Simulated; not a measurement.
Terminations of the (113) surface of germanium, measured from the surface '1 pair of surface atoms bonded, H on every dangling bond'. Atoms come from or go to: B: alpha boron, C: graphite, Cl: ½ Cl2(g), Ge: germanium, H: ½ H2(g), P: black phosphorus, Si: silicon. ΔE is the energy of forming the row's surface from that one (negative: more stable at these reservoirs); the vacuum level's shift is aligned on the shared bottom. No zero-point or thermal terms. These are constructed structures in small cells; real faces may alloy, dewet or reconstruct in larger ones, and not all known structures of the face are among them. Slabs of about 14 Å with all that they carry, Fermi-Dirac smearing of 0.025 eV. Bottom of the slabs: built like the top, H on every dangling bond, free. Relaxed from the named starts with such symmetry as they have, on meshes of like density; energies extrapolated to zero smearing; no spin-orbit coupling, no U. Spin-polarised runs, if any, are marked in brackets, and their order is one that fits the cell; the others ran without spin. Where a second, spin-polarised start was run, the lower counts. A dash marks a value that is undefined for that row (no clear gap, or no work function of a gapped slab) or was not read reliably on its mesh.

All values below come from PBE (plane waves to 420 eV, PAW).

| surface | atoms added per 1x1 | ΔE per 1x1 (eV) | slab gap (eV) | shift of the vacuum level (eV) | work function (eV) |
|---|---|---|---|---|---|
| 1 pair of surface atoms bonded, Cl on 3 of 4 dangling bonds, none on a one-bond Ge at depth 0.4 Å [spin, 1.0 μB a cell] | +1.5 Cl, -2 H | … | – | 1.46 | – |
| 1 pair of surface atoms bonded, C on one of 4 atoms under the surface, H on every dangling bond (1 C–Ge bonds formed; like top atoms buckled by 0.5 Å) | +0.5 C, -0.5 Ge | 1.33 | 0.44 | 0.10 | – |
| 1 pair of surface atoms bonded, Cl on both atoms of one pair (paired Ge at depth 0.0 Å) alone | +1 Cl, -2 H | -0.90 | 0.29 | 1.14 | – |
| 1 pair of surface atoms bonded, B on one of 4 surface atoms (three bonds, no cap there), Cl on every dangling bond elsewhere (1 B–Ge bonds formed) | +0.5 B, +1.5 Cl, -0.5 Ge, -2 H | -1.34 | 0.42 | 1.52 | – |
| 1 pair of surface atoms bonded, C on one of 4 atoms under the surface, no caps (1 Ge–Ge bonds formed) | +0.5 C, -0.5 Ge, -2 H | 2.12 | 0.27 | 0.08 | – |
| 1 pair of surface atoms bonded, B on one of 4 atoms under the surface, Cl on every dangling bond (1 B–Ge bonds formed; like top atoms buckled by 0.3 Å) [spin start, no net moment] | +0.5 B, +2 Cl, -0.5 Ge, -2 H | -2.05 | – | 1.78 | 6.54 |
| 1 pair of surface atoms bonded, B on one of 4 atoms under the surface, H on every dangling bond (1 B–Ge bonds formed) [spin start, no net moment] | +0.5 B, -0.5 Ge | 0.79 | – | 0.36 | 5.19 |
| 1 pair of surface atoms bonded, no caps [spin start, no net moment] | -2 H | 0.80 | 0.37 | 0.01 | – |
| 1 pair of surface atoms bonded, H on 3 of 4 dangling bonds, none on a paired Ge at depth 0.0 Å [spin, 0.9 μB a cell] | -0.5 H | 0.36 | – | 0.07 | 4.65 |
| 1 pair of surface atoms bonded, P on one of 4 atoms under the surface, no caps [spin start, no net moment] | -0.5 Ge, -2 H, +0.5 P | … | – | 0.07 | 4.21 |
| 1 pair of surface atoms bonded, Si on all surface atoms, no caps | -2 Ge, -2 H, +2 Si | … | 0.51 | 0.31 | – |
| 1 pair of surface atoms bonded, Cl on every dangling bond | +2 Cl, -2 H | … | 0.73 | 1.60 | – |

Q: Fill in the missing entries.

A: 
- 1 pair of surface atoms bonded, Cl on 3 of 4 dangling bonds, none on a one-bond Ge at depth 0.4 Å [spin, 1.0 μB a cell], ΔE per 1x1 (eV): -1.76
- 1 pair of surface atoms bonded, P on one of 4 atoms under the surface, no caps [spin start, no net moment], ΔE per 1x1 (eV): 0.92
- 1 pair of surface atoms bonded, Si on all surface atoms, no caps, ΔE per 1x1 (eV): 1.42
- 1 pair of surface atoms bonded, Cl on every dangling bond, ΔE per 1x1 (eV): -2.74
